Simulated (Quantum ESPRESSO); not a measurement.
Quantum ESPRESSO 7.5, DFT, PBE, plane waves, SSSP 1.1.2 efficiency PBE: Al(111) slab of 5 layers, 1x1, atoms displaced (Al5), unrelaxed, 5 atoms. Basis and mesh were picked for this test and aren't claimed converged.

- cell: 2.86, 2.86, 18.35 Å; 90, 90, 60°
- distance to the nearest atom: 2.84 to 2.86 Å
- task: scf
- k mesh: 12×12×1
- ecutwfc: 45 Ry
- ecutrho: 360 Ry
- occupations: smearing
- smearing: mv
- degauss: 0.02 Ry
- conv_thr: 5e-09 Ry
- tprnfor: true
- tstress: false
- k-point pools (-nk): 8
- diagonalization: david (default)
- k-points computed: 74
- bands: 12
- electrons: 15
- G-vectors of the density: 101537
- FFT grid: 36×36×216

One run each.

All on 8 ranks. Base settings, kept where nothing else is said: mixing_mode = plain (default), mixing_beta = 0.7 (default), mixing_ndim = 8 (default). The settings tried:
- mixing_ndim = 4
- mixing_mode = TF, mixing_beta = 0.2
- mixing_beta = 0.2
- mixing_mode = TF, mixing_beta = 0.1
- mixing_mode = local-TF, mixing_beta = 0.4
- mixing_mode = TF, mixing_beta = 1
- mixing_ndim = 16
- mixing_mode = local-TF
- the base settings
- mixing_beta = 0.4
- mixing_mode = TF
- mixing_beta = 0.1
- mixing_mode = TF, mixing_beta = 0.4
- mixing_ndim = 2
- mixing_mode = local-TF, mixing_beta = 0.1
- mixing_beta = 1
- mixing_mode = local-TF, mixing_beta = 0.2

Question: Name the extremes by SCF iterations: fewest, most, and any that don't converge.

Answer: Fewest SCF iterations, with those close behind: mixing_mode = local-TF (11); mixing_mode = TF (13); mixing_mode = TF, mixing_beta = 1 (13); mixing_mode = local-TF, mixing_beta = 0.4 (13); mixing_ndim = 16 (14). Most among those that reach the base run's result: mixing_mode = local-TF, mixing_beta = 0.1 (27); mixing_mode = TF, mixing_beta = 0.1 (24). No count from: mixing_ndim = 2 (unfinished when stopped at the time that we allowed, after 78 SCF iterations). All the others converged.

| setting | SCF iterations | end |
|---|---|---|
| mixing_mode = local-TF | 11 | converged |
| mixing_mode = TF | 13 | converged |
| mixing_mode = TF, mixing_beta = 1 | 13 | converged |
| mixing_mode = local-TF, mixing_beta = 0.4 | 13 | converged |
| mixing_ndim = 16 | 14 | converged |
| mixing_beta = 0.4 | 15 | converged |
| the base settings | 16 | converged |
| mixing_beta = 0.2 | 16 | converged |
| mixing_beta = 1 | 17 | converged |
| mixing_mode = local-TF, mixing_beta = 0.2 | 17 | converged |
| mixing_beta = 0.1 | 21 | converged |
| mixing_mode = TF, mixing_beta = 0.2 | 21 | converged |
| mixing_mode = TF, mixing_beta = 0.4 | 21 | converged |
| mixing_ndim = 4 | 21 | converged |
| mixing_mode = TF, mixing_beta = 0.1 | 24 | converged |
| mixing_mode = local-TF, mixing_beta = 0.1 | 27 | converged |
